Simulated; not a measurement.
## A computed series for CaSe: response to strain

The reference is CaSe in the rock salt structure (space group Fm-3m, No. 225; a = 5.958 Å). Axes: x, y, z lie along the cube axes.

Strains are applied to the cell and any free atomic positions relax.

Computed with DFT with PBE, PAW potentials and a 420 eV plane-wave cutoff, no spin-orbit coupling.

Notes on the quantities. energy relative to the base: free energy F.

```tsv
case	volume per atom	band gap	energy relative to the base
base	26.44 Å³	2.08 eV	0 meV/atom
uniaxial strain ε_zz = −3.00 %	25.64 Å³	1.99 eV	+8.8 meV/atom
uniaxial strain ε_zz = −2.50 %	25.78 Å³	2.01 eV	+6.0 meV/atom
uniaxial strain ε_zz = −2.00 %	25.91 Å³	2.02 eV	+3.8 meV/atom
uniaxial strain ε_zz = −1.50 %	26.04 Å³	2.04 eV	+2.1 meV/atom
uniaxial strain ε_zz = −1.00 %	26.17 Å³	2.05 eV	+0.9 meV/atom
uniaxial strain ε_zz = −0.50 %	26.30 Å³	2.07 eV	+0.2 meV/atom
uniaxial strain ε_zz = +0.50 %	26.57 Å³	2.09 eV	+0.2 meV/atom
uniaxial strain ε_zz = +1.50 %	26.83 Å³	2.11 eV	+1.8 meV/atom
uniaxial strain ε_zz = +2.00 %	26.96 Å³	2.12 eV	+3.2 meV/atom
```

No phonon test of stability was made.
